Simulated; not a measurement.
Consider a 16-atom cell of (Si,Ge,Sn) started in the diamond structure, site fractions Si 0.375, Ge 0.250, Sn 0.375, short-range order 0.00 among the nearest mixed sites of the first mixed sublattice (0 is random, a negative value favours unlike neighbours), space group P1 at the end. Its start:

```
CELL_PARAMETERS angstrom
      0.01343     5.97382     5.97315
      5.97737     0.01403     5.97256
      5.98312     5.97898     0.00827
ATOMIC_POSITIONS crystal
  Sn 0.00995 0.99733 0.00459
  Si 0.99697 0.01629 0.48482
  Si 0.99345 0.49203 0.01725
  Sn 0.01708 0.49055 0.48708
  Sn 0.49227 0.99352 0.00056
  Ge 0.49483 0.02107 0.50152
  Sn 0.49155 0.50209 0.02135
  Si 0.50954 0.48727 0.48196
  Si 0.11192 0.14132 0.13802
  Ge 0.12829 0.10663 0.61687
  Si 0.11565 0.61922 0.11173
  Sn 0.13075 0.63552 0.63502
  Ge 0.62148 0.11705 0.13673
  Ge 0.63719 0.13264 0.61153
  Si 0.64313 0.61221 0.13817
  Sn 0.60592 0.63526 0.61278
```

The mixing enthalpy is taken against the end members in the diamond type, relaxed in the same cell and mesh.

Values marked by level come from PBE (plane waves to 420 eV, PAW); HSE06 (plane waves to 420 eV, PAW). Geometries and values that name no level are of the first. No spin–orbit coupling. Its k-point mesh 4×4×4, Fermi–Dirac width 0.01 eV. HSE06 ran on meshes of its own (3×3×3); its edges and gaps are taken over the mesh and over extra points off it, mostly where PBE has its edges.

| end member | weight | volume per atom (Å³) | PBE gap (eV) |
|---|---|---|---|
| Si | 0.375 | 20.46 | 0.61 |
| Ge | 0.250 | 23.89 | 0.00 |
| Sn | 0.375 | 36.76 | 0.00 |

Task: Predict the alloy's volume, bond lengths, mixing enthalpy and gap.

Result: 
| Quantity | Value |
|---|---|
| volume per atom | 26.83 Å³ |
| Si–Sn bonds (within 1.22 times the sum of covalent radii) | 2.636 Å on average, from 2.553 to 2.692 (11) |
| Ge–Sn bonds (within 1.22 times the sum of covalent radii) | 2.653 Å on average, from 2.612 to 2.736 (7) |
| Si–Si bonds (within 1.22 times the sum of covalent radii) | 2.429 Å on average, from 2.398 to 2.459 (5) |
| Ge–Si bonds (within 1.22 times the sum of covalent radii) | 2.493 Å on average, from 2.476 to 2.522 (3) |
| mixing enthalpy per site of the mixed sublattice | 116 meV |
| departure of the mean lattice parameter from Vegard's line | under 0.15 %, inside the noise of the relaxations |
| PBE gap over the mesh and listed points off it | closed or nearly so |
| HSE06 gap (3×3×3 mesh) | 0.09 eV |
